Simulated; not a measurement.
Consider the formation energy of CsSnH3 (cubic perovskite, Pm-3m) from the elements. Reaction: Sn (white tin) + Cs (bcc) + 3/2 H2 (gas) → CsSnH3 (cubic perovskite). A negative value means that the right-hand side lies lower. The value is per atom of the solid.

CsSnH3 (cubic perovskite, Pm-3m), 5 atoms in the cell; this is a structure built by hand that this text hasn't matched to a measured one, k-point mesh 8×8×8 on the run's own vectors.
```
CsSnH3
1.0
    4.51290     0.00000     0.00000
    0.00000     4.51290     0.00000
    0.00000     0.00000     4.51290
Cs Sn H
1 1 3
Cartesian
  2.25645   2.25645   2.25645
  0.00000   0.00000   0.00000
  2.25645   0.00000   0.00000
  0.00000   2.25645   0.00000
  0.00000   0.00000   2.25645
```

Sn (white tin, I4₁/amd), 2 atoms in the cell, k-point mesh 22×22×22 on the run's own vectors. Conventional cell: a = b = 5.946 Å, c = 3.217 Å, α = β = γ = 90.00°.

Cs (bcc, Im-3m), 1 atom in the cell, k-point mesh 14×14×14 on the run's own vectors. Conventional cell: a = b = c = 6.1546 Å, α = β = γ = 90.00°.

An isolated H2 molecule (singlet) in a box of 11 × 11 × 13 Å.

Plane-wave PAW calculations with the program, its default PAW set, cutoff 420 eV. The structures are at rest with PBE. Neutral cells; Fermi-Dirac smearing of at most 0.10 eV in the solids, energies taken to zero width. A dispersion term (D3(BJ), or D4 for r2SCAN) was computed beside these levels and is taken off wherever the name lacks it. Static lattices, no vibrational contributions. Cells are local rest points, mostly with their start's symmetry. Spin-orbit coupling is left out.

Task: Predict the value from PBE.

Result: 0.08 eV/atom, for Sn (white tin) + Cs (bcc) + 3/2 H2 (gas) → CsSnH3 (cubic perovskite).
